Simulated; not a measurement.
## Mn3N2, response to strain

Take a hypothetical trigonal form of Mn₃N₂ (space group P-3m1, No. 164; a = 2.835 Å, c = 6.332 Å; ferrimagnetic) as the base. The known compound is tetragonal. Axes: x lies along a and z along c of the hexagonal cell.

Strains are applied to the cell and any free atomic positions relax; under biaxial strain the out-of-plane vector relaxes too; under stress the whole cell relaxes.

Method: DFT with PBEsol, PAW potentials and a 420 eV plane-wave cutoff, without spin-orbit coupling.

Notes on the quantities. energy relative to the base: free energy F.

```csv
change,space group,volume per atom,energy relative to the base,largest site moment
base,P-3m1 (No. 164),8.81 Å³,0 meV/atom,2.22 μB
"biaxial strain +0.99 %, plane normal [001], relaxed out of plane",P-3m1 (No. 164),8.89 Å³,–,2.24 μB
"uniaxial stress, 1 GPa tension along x",C2/m (No. 12),8.83 Å³,+0.1 meV/atom,2.22 μB
tensor shear ε_yz = −1.44 %,C2/m (No. 12),8.81 Å³,+2.2 meV/atom,2.20 μB
"uniaxial stress, 1 GPa tension along z",P-3m1 (No. 164),8.83 Å³,+0.1 meV/atom,2.23 μB
```

Other magnetic orders of this cell were not ruled out. Without a gap, meshes like the base's 19×19×8 leave anisotropic stresses uncertain by several tenths of a GPa, and small strain energies with them. Beyond what the load breaks, stability against distortions was not tested. Seeded moments were not kept for the base. The base started in C2/m and relaxed to P-3m1 at this level.
